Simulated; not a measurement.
```xyz
16
Lattice="0.0028 5.7154 5.7154 5.7154 0.0028 5.7154 5.7154 5.7154 0.0028" Properties=species:S:1:pos:R:3 pbc="T T T"
Ga     0.0823    -0.0203     0.0823
Ga     2.8016     2.8501    -0.0062
Ga     2.7889    -0.0674     2.7889
Ga     5.7976     2.9413     2.8387
Ga    -0.0062     2.8501     2.8016
Ga     2.8624     5.7187     2.8624
Ga     2.8387     2.9413     5.7976
Ga     5.7092     5.6607     5.7092
P      1.4295     1.4257     1.4295
As     4.2868     4.2847     1.4284
Sb     4.2874     1.4311     4.2874
P      7.1448     4.2886     4.2848
As     1.4284     4.2847     4.2868
As     4.2873     7.1435     4.2873
P      4.2848     4.2886     7.1448
As     7.1438     7.1459     7.1438
```

The mixing enthalpy is taken against the end members in the zinc blende type, relaxed in the same cell and mesh.

Methods: PBE (plane waves to 420 eV, PAW); HSE06 (plane waves to 420 eV, PAW). Geometries and values that name no level are of the first. Scalar-relativistic, without spin–orbit coupling; with elements this heavy it can move edges by tenths of an eV. Its k-point mesh 4×4×4, Fermi–Dirac width 0.01 eV. HSE06 ran on meshes of its own (3×3×3); its edges and gaps are taken over the mesh and over extra points off it, mostly where PBE has its edges.

Task: Give the composition and order of this alloy cell, and its volume, bond lengths, mixing enthalpy and gap.

Result: A 16-atom cell of Ga(P,As,Sb) started in the zinc blende structure, site fractions P 0.375, As 0.500, Sb 0.125, short-range order -0.05 among the nearest mixed sites (0 is random, a negative value favours unlike neighbours), space group R3m at the end, an ordered arrangement that its symmetry holds.
| Item | Value |
|---|---|
| volume per atom | 23.32 Å³ |
| As–Ga bonds (within 1.22 times the sum of covalent radii) | 2.483 Å on average, from 2.465 to 2.514 (16) |
| Ga–P bonds (within 1.22 times the sum of covalent radii) | 2.428 Å on average, from 2.392 to 2.444 (12) |
| Ga–Sb bonds (within 1.22 times the sum of covalent radii) | 2.584 Å on average, from 2.581 to 2.595 (4) |
| mixing enthalpy per site of the mixed sublattice | 66 meV |
| departure of the mean lattice parameter from Vegard's line | under 0.15 %, inside the noise of the relaxations |
| PBE gap over the mesh and listed points off it | 0.16 eV |
| HSE06 gap (3×3×3 mesh) | 0.94 eV |
